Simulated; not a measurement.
The starting structures come from a database of crystals and need not be the phases stable at ambient conditions.

**Evanescent states of KTcO4 (I4_1/a, not sure to be the ambient phase, 12 atoms a cell, 16.7 Å³ an atom) along the normal of (110)**

Calculation: PBEsol (plane waves, PAW).

No gap correction and no spin-orbit coupling.

Energies count from the valence-band top; κ is the least over a 6×6 mesh across the current.

```csv
E (eV),κ (1/Å),where
0.09,0.207,Γ
0.26,0.338,Γ
0.42,0.418,Γ
0.59,0.477,Γ
0.77,0.517,off Γ
0.94,___,off Γ
1.10,___,Γ
1.27,___,Γ
1.45,___,Γ
1.61,___,Γ
1.78,___,Γ
1.96,___,Γ
2.12,___,Γ
2.29,___,Γ
2.46,___,Γ
2.63,0.459,Γ
2.81,0.430,Γ
2.98,0.392,Γ
3.15,0.337,Γ
3.31,0.246,Γ
```

### Question
Complete the blanks.

### Answer

- 0.94, κ (1/Å): 0.530
- 1.10, κ (1/Å): 0.536
- 1.27, κ (1/Å): 0.538
- 1.45, κ (1/Å): 0.538
- 1.61, κ (1/Å): 0.535
- 1.78, κ (1/Å): 0.530
- 1.96, κ (1/Å): 0.522
- 2.12, κ (1/Å): 0.512
- 2.29, κ (1/Å): 0.498
- 2.46, κ (1/Å): 0.481
